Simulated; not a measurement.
## Ti: biaxial strain −2.47 %, plane normal [001]

The parent structure is Ti in the hcp (Mg type) structure (space group P6_3/mmc, No. 194; a = 2.940 Å, c = 4.654 Å; relaxed with 0.1 eV smearing). Axes: x lies along a and z along c of the hexagonal cell.

Now apply this change: compressive biaxial strain of 2.47 % in the plane normal to [001], as in epitaxy on a mismatched substrate; the out-of-plane cell vector and the atoms relax.

All numbers come from PBE, no spin-orbit coupling. k-mesh 23×23×13 (Γ-centred); smearing 0.1 eV (Fermi–Dirac).

Pressure (mean of the normal stresses): 3.4 GPa (base 0.0 GPa)
Band gap: zero (base zero)
Out-of-plane strain: +2.11 %
Ratio −ε⊥/ε∥: 0.85

Stability against distortions to lower symmetry was not tested. All final runs are without spin polarisation.
